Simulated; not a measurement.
The parent structure is PbI2 in the CdI2 type structure (space group P-3m1, No. 164; a = 4.439 Å, c = 6.741 Å; layered). Axes: x lies along a and z along c of the hexagonal cell.

Perturbation: biaxial strain −0.56 %, plane normal [001], relaxed out of plane (Cartesian); in-plane vectors clamped, the third vector and the atoms free.

Levels (PAW): PBEsol-D3(BJ) (420 eV, no spin-orbit coupling); HSE06+SOC (420 eV, noncollinear with spin-orbit coupling).

The geometry is relaxed with PBEsol-D3(BJ).

| Item | Value |
|---|---|
| PBEsol-D3(BJ) lowest conduction level above the VBM at special points | A 1.92 eV; Γ 2.29 eV; M 2.39 eV |

Problem. Predict the lowest conduction level above the VBM at special points from HSE06+SOC.

Solution. The lowest conduction level above the VBM at special points goes from A 1.92 eV; Γ 2.29 eV; M 2.39 eV to A 1.78 eV; Γ 2.06 eV; M 2.58 eV.

Single points use the geometry relaxed with PBEsol-D3(BJ). HSE06 was sampled on its mesh, a few special points and the semilocal edge points, so its gap is an upper bound. The spin-orbit shifts are approximate. The levels and masses belong to the bands next to the band gap. Stability against distortions was not tested.
